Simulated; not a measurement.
Start of a relaxation of ZrO2 (polar orthorhombic (Pca2_1) start, 48-atom cell) (held in this type by symmetry, stable or not):

```yaml
crystal:
  lattice:
    - [5.32000, 0.00000, 0.00000]
    - [0.00000, 10.20000, 0.00000]
    - [0.00000, 0.00000, 10.26000]
  atoms:
    - { symbol: Zr, position: [0.53200, 0.36650, 0.12900] }
    - { symbol: Zr, position: [0.53200, 0.36650, 0.62900] }
    - { symbol: Zr, position: [0.53200, 0.86650, 0.12900] }
    - { symbol: Zr, position: [0.53200, 0.86650, 0.62900] }
    - { symbol: Zr, position: [0.96800, 0.36650, 0.37900] }
    - { symbol: Zr, position: [0.96800, 0.36650, 0.87900] }
    - { symbol: Zr, position: [0.96800, 0.86650, 0.37900] }
    - { symbol: Zr, position: [0.96800, 0.86650, 0.87900] }
    - { symbol: Zr, position: [0.46800, 0.13350, 0.37900] }
    - { symbol: Zr, position: [0.46800, 0.13350, 0.87900] }
    - { symbol: Zr, position: [0.46800, 0.63350, 0.37900] }
    - { symbol: Zr, position: [0.46800, 0.63350, 0.87900] }
    - { symbol: Zr, position: [0.03200, 0.13350, 0.12900] }
    - { symbol: Zr, position: [0.03200, 0.13350, 0.62900] }
    - { symbol: Zr, position: [0.03200, 0.63350, 0.12900] }
    - { symbol: Zr, position: [0.03200, 0.63350, 0.62900] }
    - { symbol: O, position: [0.86800, 0.46350, 0.06300] }
    - { symbol: O, position: [0.86800, 0.46350, 0.56300] }
    - { symbol: O, position: [0.86800, 0.96350, 0.06300] }
    - { symbol: O, position: [0.86800, 0.96350, 0.56300] }
    - { symbol: O, position: [0.63200, 0.46350, 0.31300] }
    - { symbol: O, position: [0.63200, 0.46350, 0.81300] }
    - { symbol: O, position: [0.63200, 0.96350, 0.31300] }
    - { symbol: O, position: [0.63200, 0.96350, 0.81300] }
    - { symbol: O, position: [0.13200, 0.03650, 0.31300] }
    - { symbol: O, position: [0.13200, 0.03650, 0.81300] }
    - { symbol: O, position: [0.13200, 0.53650, 0.31300] }
    - { symbol: O, position: [0.13200, 0.53650, 0.81300] }
    - { symbol: O, position: [0.36800, 0.03650, 0.06300] }
    - { symbol: O, position: [0.36800, 0.03650, 0.56300] }
    - { symbol: O, position: [0.36800, 0.53650, 0.06300] }
    - { symbol: O, position: [0.36800, 0.53650, 0.56300] }
    - { symbol: O, position: [0.23600, 0.26850, 0.25000] }
    - { symbol: O, position: [0.23600, 0.26850, 0.75000] }
    - { symbol: O, position: [0.23600, 0.76850, 0.25000] }
    - { symbol: O, position: [0.23600, 0.76850, 0.75000] }
    - { symbol: O, position: [0.26400, 0.26850, 0.00000] }
    - { symbol: O, position: [0.26400, 0.26850, 0.50000] }
    - { symbol: O, position: [0.26400, 0.76850, 0.00000] }
    - { symbol: O, position: [0.26400, 0.76850, 0.50000] }
    - { symbol: O, position: [0.76400, 0.23150, 0.00000] }
    - { symbol: O, position: [0.76400, 0.23150, 0.50000] }
    - { symbol: O, position: [0.76400, 0.73150, 0.00000] }
    - { symbol: O, position: [0.76400, 0.73150, 0.50000] }
    - { symbol: O, position: [0.73600, 0.23150, 0.25000] }
    - { symbol: O, position: [0.73600, 0.23150, 0.75000] }
    - { symbol: O, position: [0.73600, 0.73150, 0.25000] }
    - { symbol: O, position: [0.73600, 0.73150, 0.75000] }
```

Level of theory: PBE (plane waves to 420 eV, PAW). Scalar-relativistic, without spin–orbit coupling. Its k-point mesh 4×2×2, Fermi–Dirac width 0.01 eV.

Held fixed: nothing of the cell; free forces relaxed under 0.03 eV/Å.

**Question.** What does it relax into, and how much energy is released?

**Answer.** The energy falls by 1.313 eV, and the end has space group Pca2_1, which the start had and the run cannot lower.

```yaml
crystal:
  lattice:
    - [5.32397, 0.00000, 0.00000]
    - [0.00000, 10.19653, 0.00000]
    - [0.00000, 0.00000, 10.25486]
  atoms:
    - { symbol: Zr, position: [0.53063, 0.36711, 0.12956] }
    - { symbol: Zr, position: [0.53063, 0.36711, 0.62956] }
    - { symbol: Zr, position: [0.53063, 0.86711, 0.12956] }
    - { symbol: Zr, position: [0.53063, 0.86711, 0.62956] }
    - { symbol: Zr, position: [0.96937, 0.36711, 0.37956] }
    - { symbol: Zr, position: [0.96937, 0.36711, 0.87956] }
    - { symbol: Zr, position: [0.96937, 0.86711, 0.37956] }
    - { symbol: Zr, position: [0.96937, 0.86711, 0.87956] }
    - { symbol: Zr, position: [0.46937, 0.13289, 0.37956] }
    - { symbol: Zr, position: [0.46937, 0.13289, 0.87956] }
    - { symbol: Zr, position: [0.46937, 0.63289, 0.37956] }
    - { symbol: Zr, position: [0.46937, 0.63289, 0.87956] }
    - { symbol: Zr, position: [0.03063, 0.13289, 0.12956] }
    - { symbol: Zr, position: [0.03063, 0.13289, 0.62956] }
    - { symbol: Zr, position: [0.03063, 0.63289, 0.12956] }
    - { symbol: Zr, position: [0.03063, 0.63289, 0.62956] }
    - { symbol: O, position: [0.86487, 0.46731, 0.05716] }
    - { symbol: O, position: [0.86487, 0.46731, 0.55716] }
    - { symbol: O, position: [0.86487, 0.96731, 0.05716] }
    - { symbol: O, position: [0.86487, 0.96731, 0.55716] }
    - { symbol: O, position: [0.63513, 0.46731, 0.30716] }
    - { symbol: O, position: [0.63513, 0.46731, 0.80716] }
    - { symbol: O, position: [0.63513, 0.96731, 0.30716] }
    - { symbol: O, position: [0.63513, 0.96731, 0.80716] }
    - { symbol: O, position: [0.13513, 0.03269, 0.30716] }
    - { symbol: O, position: [0.13513, 0.03269, 0.80716] }
    - { symbol: O, position: [0.13513, 0.53269, 0.30716] }
    - { symbol: O, position: [0.13513, 0.53269, 0.80716] }
    - { symbol: O, position: [0.36487, 0.03269, 0.05716] }
    - { symbol: O, position: [0.36487, 0.03269, 0.55716] }
    - { symbol: O, position: [0.36487, 0.53269, 0.05716] }
    - { symbol: O, position: [0.36487, 0.53269, 0.55716] }
    - { symbol: O, position: [0.27390, 0.26733, 0.25527] }
    - { symbol: O, position: [0.27390, 0.26733, 0.75527] }
    - { symbol: O, position: [0.27390, 0.76733, 0.25527] }
    - { symbol: O, position: [0.27390, 0.76733, 0.75527] }
    - { symbol: O, position: [0.22610, 0.26733, 0.00527] }
    - { symbol: O, position: [0.22610, 0.26733, 0.50527] }
    - { symbol: O, position: [0.22610, 0.76733, 0.00527] }
    - { symbol: O, position: [0.22610, 0.76733, 0.50527] }
    - { symbol: O, position: [0.72610, 0.23267, 0.00527] }
    - { symbol: O, position: [0.72610, 0.23267, 0.50527] }
    - { symbol: O, position: [0.72610, 0.73267, 0.00527] }
    - { symbol: O, position: [0.72610, 0.73267, 0.50527] }
    - { symbol: O, position: [0.77390, 0.23267, 0.25527] }
    - { symbol: O, position: [0.77390, 0.23267, 0.75527] }
    - { symbol: O, position: [0.77390, 0.73267, 0.25527] }
    - { symbol: O, position: [0.77390, 0.73267, 0.75527] }
```
